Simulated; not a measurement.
## ZrO2: element substitutions

Take ZrO$_{2}$ (space group P4_2/nmc, No. 137; a = 3.601 Å, c = 5.230 Å) as the base.

Each row replaces one element on all its sites; cell and atoms are relaxed.

Calculations: r2SCAN, PAW, 500 eV (no spin-orbit coupling), earlier PAW set.

Before the change:

- Volume per atom = 11.30 Å³

The aim is a volume per atom between 13.70 Å³ and 15.20 Å³. Which of these changes reaches it?
A. Zr → Sr
B. Zr → Hf
C. Zr → Zn

A, Zr → Sr. It gives 14.42 Å³; Zr → Hf gives 11.10 Å³; Zr → Zn gives 9.60 Å³. Changes not listed may reach it too

Other magnetic orders, which the real material may have, were not ruled out. No phonon test of stability was made. Spin-polarised in the final run: ZnO2; the other runs are not. ZnO2 (to I4/mmm) and SrO2 (to I4/mmm) changed shape and symmetry markedly on relaxing and left the parent's structure type. Both are hypothetical cells with evenly spaced chains of oxygen (O–O 1.94 Å in SrO2, 1.95 Å in ZnO2), not the real peroxides, whose oxygen atoms are bonded in pairs, so their volumes are not those of the real compounds. This is not the structure that HfO2 has at room temperature and ambient pressure. This is not the structure that ZrO2 has at room temperature and ambient pressure.
